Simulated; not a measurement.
The parent structure is BaZrO$_{3}$ in the cubic perovskite structure (space group Pm-3m, No. 221).

```
BaZrO3
1.0
    4.18064     0.00000     0.00000
    0.00000     4.18064     0.00000
    0.00000     0.00000     4.18064
Ba Zr O
1 1 3
Direct
  0.00000   0.00000   0.00000
  0.50000   0.50000   0.50000
  0.50000   0.00000   0.50000
  0.00000   0.50000   0.50000
  0.50000   0.50000   0.00000
```

Cartesian axes are those of the cell as printed.

Level of theory: DFT with PBEsol, PAW potentials and a 420 eV plane-wave cutoff, no SOC.

Strains are applied to the cell and any free atomic positions relax.

One change was made to it. Results:

| quantity | base | after |
|---|---|---|
| energy relative to the base (free energy F) | 0 meV/atom | +0.7 meV/atom |
| pressure (mean of the normal stresses, compression positive) | -0.01 GPa | 0.00 GPa |

### Question
Name the change that was made.
A) tensor shear ε_xy = +0.67 %
B) tensor shear ε_xy = +1.33 %
C) tensor shear ε_xy = +2.00 %
D) tensor shear ε_xy = +1.67 %

### Answer
A, tensor shear ε_xy = +0.67 %. For comparison, the energy relative to the base in the other runs: tensor shear ε_xy = +1.33 % gives +2.7 meV/atom; tensor shear ε_xy = +2.00 % gives +6.2 meV/atom; tensor shear ε_xy = +1.67 % gives +4.3 meV/atom.

No phonon test of stability was made.
